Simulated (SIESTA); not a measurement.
Input and output of a relaxation of cell and atoms for ScBi (Fm-3m, 2 atoms in the cell) (SIESTA).

Method: LDA PW92, numerical atomic orbitals DZP, PseudoDojo LDA standard norm-conserving potentials (rewritten from UPF to PSML) (SIESTA 5.4.2).

```
ScBi
1.0
    0.00000     3.07776     3.07776
    3.07776     0.00000     3.07776
    3.07776     3.07776     0.00000
Sc Bi
1 1
Cartesian
  3.07776   3.07776   3.07776
  0.00000   0.00000   0.00000
```

Reference input (self-consistent single point, DFT, LDA PW92, numerical atomic orbitals DZP, PseudoDojo LDA standard norm-conserving potentials (rewritten from UPF to PSML)): XC.functional = LDA; XC.authors = PW92; potentials = PseudoDojo LDA standard; PAO.BasisSize = DZP; PAO.EnergyShift = 0.01 Ry; MeshCutoff = 400 Ry; kgrid.MonkhorstPack = 8 8 8; OccupationFunction = MP; OccupationMPOrder = 0; ElectronicTemperature = 200 meV; MaxSCFIterations = 150; SCF.Mixer.Method = Pulay. This run's input differs from it in these lines:

```diff
@@ -42,2 +42,7 @@
 Diag.ParallelOverK           true
+MD.TypeOfRun                 FIRE
+MD.Steps                     40
+MD.MaxForceTol               0.02 eV/Ang
+MD.VariableCell              true
+MD.MaxStressTol              0.05 GPa
 WriteForces                  true
```

Log, with long lists cut:

```
        iscf     Eharris(eV)        E_KS(eV)     FreeEng(eV)     dDmax    Ef(eV) dHmax(eV)
   scf:    1    -3535.254054    -3537.205762    -3537.212126  1.759178 -3.678378  6.313375
   scf:    2    -3538.093404    -3537.674171    -3537.682130  0.066240 -3.786932  4.638305
   scf:    3    -3538.187226    -3538.204051    -3538.215733  0.172657 -4.215381  1.887692
   scf:    4    -3530.631839    -3535.626973    -3535.628818  0.295186 -3.625029  9.545468
   scf:    5    -3537.358284    -3538.076496    -3538.088214  0.358783 -4.443770  2.491694
   [... 4 lines left out ...]
   scf:   10    -3538.293263    -3538.293397    -3538.303804  0.002284 -4.236842  0.022321
   scf:   11    -3538.293419    -3538.293431    -3538.303808  0.001124 -4.233269  0.020279
   scf:   12    -3538.293421    -3538.293431    -3538.303821  0.000554 -4.235088  0.000244
   scf:   13    -3538.293431    -3538.293431    -3538.303821  0.000007 -4.235066  0.000000
SCF Convergence by DM+H criterion
max |DM_out - DM_in|         :     0.0000065708
max |H_out - H_in|      (eV) :     0.0000004560
SCF cycle converged after 13 iterations

Using DM_out to compute the final energy and forces

siesta: E_KS(eV) =            -3538.2934

siesta: E_KS - E_eggbox =     -3538.2934

siesta: Atomic forces (eV/Ang):
     1   -0.000000   -0.000000   -0.000000
     2    0.000000    0.000000    0.000000
   Tot   -0.000000   -0.000000   -0.000000
   Max    0.000000
   Res    0.000000    sqrt( Sum f_i^2 / 3N )
   Max    0.000000    constrained

Stress tensor Voigt[x,y,z,yz,xz,xy] (kbar):       78.10       78.10       78.10       -0.00       -0.00        0.00
(Free)E + p*V (eV/cell)    -3541.1460
Target enthalpy (eV/cell)    -3538.3038

siesta: Stress tensor (static) (eV/Ang**3):
   [... lines left out ...]
siesta: Pressure (static):        -78.09656797  kBar
siesta: Pressure (total):        -78.09656797  kBar
No target stress found, assuming hydrostatic MD.TargetPressure.
Target stress (kBar)
outcell: Cell volume (Ang**3)        :     50.2671
        iscf     Eharris(eV)        E_KS(eV)     FreeEng(eV)     dDmax    Ef(eV) dHmax(eV)
siesta: Pressure (static):          0.32178831  kBar
siesta: Pressure (total):          0.32178831  kBar
outcell: Cell volume (Ang**3)        :     50.2671
siesta: FreeEng =     -3538.527324
   [... lines left out ...]
siesta:    -0.000201   -0.000000   -0.000000
siesta:    -0.000000   -0.000201   -0.000000
siesta:    -0.000000   -0.000000   -0.000201

siesta: Cell volume =         50.267112 Ang**3

siesta: Pressure (static):
siesta:                Solid            Molecule  Units
siesta:           0.00000219          0.00000219  Ry/Bohr**3
siesta:           0.00020084          0.00020084  eV/Ang**3
siesta:           0.32178831          0.32178788  kBar
```

The run converged. 

Summary of the result:
```
Property                                                                                                 Result
------------------------------------  -------------------------------------------------------------------------
Free energy E − TS                                                                                -3538.5273 eV
Fermi level (on the code's own zero)                                                                   -4.38 eV
Pressure                                                                                               0.03 GPa
Final cell                            a = 4.143 Å, b = 4.143 Å, c = 4.143 Å, α = 60.00°, β = 60.00°, γ = 60.00°
Final volume per atom                                                                                  25.13 Å³
Relaxation steps                                                                                             17
```

The starting cell comes from a database of computed structures (which also holds hypothetical and non-ambient phases and stackings), without a prior relaxation at this level. Its lattice was rescaled by a random factor within 2.5 % of one. Values carry the incompleteness of an atom-centred basis.

Cost on one core of a shared machine: roughly 6 min.
